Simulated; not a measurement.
Defect: interstitial Cu in rhombohedral GeTe, charge state +1. These are PBE, PAW (plane waves to 420 eV) values and carry that method's errors.

Cell of 54 host sites held at the relaxed PBE lattice; one k-point at (0.125, 0.250, 0.250); Fermi-Dirac width 0.01 eV, spin-restricted; finite-size errors left in. Energies are static. Spin-orbit coupling is left out. The charge state is imposed; whether it is stable for some Fermi level was not computed. Sites that were not tried may lie lower.

Barriers: single points on a 2×2×2 k-point mesh shifted by half a step along c at the bands' geometries (they differ from the bands' own by up to 0.07 eV, and are uncertain by about as much).

A. Cu moves alone to another site; the atom moves 1.26 Å along (-0.02, -0.05, 0.11) of the unit cell; the moving atom starts with neighbours Ge at 2.55, Ge at 2.67, Ge at 2.73; Te at 2.61, 2 Te at 2.69, Te at 2.86 Å and ends with Ge at 2.40, Ge at 2.89, Ge at 2.95, Ge at 2.96; 3 Te at 2.58 Å; the start lies 0.081 eV above the lowest site run; saddle order first order.
B. several atoms move together, Cu the farthest; the atom moves 2.15 Å along (-0.26, -0.51, -0.10) of the unit cell; the moving atom starts with neighbours Ge at 2.44, Ge at 2.77, Ge at 3.01, Ge at 3.06; Te at 2.60, Te at 2.61, Te at 2.63 Å and ends with Ge at 2.40, Ge at 2.89, 2 Ge at 2.95; 3 Te at 2.58 Å; saddle order first order.

Problem. Rank these by forward barrier (lowest first), as PBE, PAW gives it.

Solution. A (0.047 eV), B (0.22 eV)
